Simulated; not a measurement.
**A computed series for PbS: pressure series**

Start from PbS in the rock salt structure (space group Fm-3m, No. 225; a = 6.0092 Å).

Cell and atoms are relaxed at each pressure.

Method: PBE, no spin-orbit coupling.

| variant | volume per atom | electron mass |
|---|---|---|
| base | 27.12 Å³ | 0.16 mₑ (at L) |
| pressure −2 GPa | 28.27 Å³ | 0.19 mₑ along k, 0.16 mₑ across (at L) |
| pressure −1 GPa | 27.67 Å³ | 0.17 mₑ along k, 0.16 mₑ across (at L) |
| pressure 0.3 GPa | 26.97 Å³ | – |
| pressure 0.7 GPa | [?] | [?] |
| pressure 1.5 GPa | 26.41 Å³ | 0.13 mₑ along k, 0.16 mₑ across |
| pressure 3 GPa | 25.78 Å³ | 0.10 mₑ along k, 0.16 mₑ across (at L) |
| pressure 5 GPa | 25.04 Å³ | 0.070 mₑ along k, 0.16 mₑ across (at L) |
| pressure 7.5 GPa | 24.25 Å³ | – |

Task: Some entries are withheld; estimate them.

Result: 
- pressure 0.7 GPa, volume per atom: 26.77 Å³
- pressure 0.7 GPa, electron mass: 0.14 mₑ along k, 0.16 mₑ across (at L)

Spin-orbit coupling, missing from the scalar runs, can matter with Pb. The levels and masses belong to the bands next to the band gap. Load acts through the strain it causes; cell and atoms are relaxed under it. Masses are band curvatures over ±0.01 Å⁻¹ around the edge. Along k means along the line from Γ to the band edge. Stability against distortions was not tested. Competing high-pressure phases were not computed. The base started in P3_121 and relaxed to Fm-3m at this level.
